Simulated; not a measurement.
## How far PBE and r2SCAN part for PbSe, uniaxial stress, 1 GPa compression along x

Base system: PbSe in the rock salt structure (space group Fm-3m, No. 225; a = 6.2177 Å). Axes: x, y, z lie along the cube axes.

(Cell as relaxed with PBE.)

Levels (PAW, earlier PAW set): PBE (420 eV, without spin-orbit coupling); r2SCAN (500 eV, no spin-orbit coupling).

Each level relaxes its own structure.

| base | PBE | r2SCAN |
|---|---|---|
| volume per atom | 30.05 Å³ | 29.47 Å³ |
| lattice parameter a | 6.218 Å | 6.178 Å |
| band gap | 0.44 eV | 0.67 eV |

Now apply this change: uniaxial stress, 1 GPa compression along x, with the cell and atoms free to relax against it.

| quantity | PBE | r2SCAN |
|---|---|---|
| electron mass | 0.15 mₑ along k, 0.12 mₑ across (at L) | ___ |
| valley order (the lowest conduction-band minima on the path, energy above the VBM, named in the base's zone) | L along [1-1-1] 0.42 eV; a point along [011], about 0.6 Å⁻¹ from Γ 1.21 eV | ___ |
| shift of the gap caused by the change | -0.02 eV | ___ |

**Question.** Predict the r2SCAN column.

**Answer.** 
- electron mass, r2SCAN: 0.19 mₑ along k, 0.14 mₑ across (at L)
- valley order (the lowest conduction-band minima on the path, energy above the VBM, named in the base's zone), r2SCAN: L along [1-1-1] 0.65 eV; a point along [011], about 0.6 Å⁻¹ from Γ 1.45 eV
- shift of the gap caused by the change, r2SCAN: -0.02 eV

Both order the valleys alike; the two agree on the shift of the gap caused by the change. Neither level is exact; r2SCAN is the comparison here, not a measurement.

With Pb present, leaving out spin-orbit coupling can change the band edges. Load acts through the strain it causes; cell and atoms are relaxed under it. Masses are band curvatures over ±0.01 Å⁻¹ around the edge. Along k means along the line from Γ to the band edge. Stability under load was not tested beyond the relaxation.
